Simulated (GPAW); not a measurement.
Band structure of AuAl2 (P1, 3 atoms in the cell).

```xyz
3
Lattice="0.0000 3.0000 3.0000 3.0000 0.0000 3.0000 3.0000 3.0000 0.0000" Properties=species:S:1:pos:R:3 pbc="T T T"
Al     1.4673     1.5007     1.5087
Al     4.4924     4.5117     4.4916
Au     0.0403    -0.0123    -0.0003
```

Level of theory: PBE, GPAW PAW datasets PBE (gpaw-data 1.0.1) (plane waves; GPAW 25.7.0).

Settings: mode = pw; ecut = 600 eV; xc = PBE; kpts = 8 8 8; mesh shift (steps) = 0 0 0; occupations.name = methfessel-paxton; occupations.width = 0.1 eV; occupations.order = 0; nbands = -9; convergence.density = 1e-05 e/electron; convergence.energy = 1e-05 eV/electron; symmetry.symmorphic = false; symmetry.tolerance = 0.0005; maxiter = 150.

The starting cell has typed, rounded lattice constants, without a prior relaxation at this level. Its atoms were displaced at random from the sites of space group no. 225. Spin-orbit coupling is off.

Levels in eV from the Fermi level, bands 6 to 12:
```csv
point,6,7,8,9,10,11,12
Γ,-5.68,2.31,2.89,2.92,2.98,3.90,3.92
X,-5.38,-5.03,-2.12,-2.11,1.25,2.09,7.80
W,-5.23,-4.07,-4.00,-2.21,4.10,4.21,5.22
K,-5.57,-4.62,-3.40,-1.37,1.82,4.41,6.10
L,-5.55,-5.46,0.31,0.41,3.32,3.61,3.76
U,-5.58,-4.63,-3.42,-1.37,1.85,4.40,6.09
```

Bands cross the Fermi level along this path, so the cell is metallic at this level.
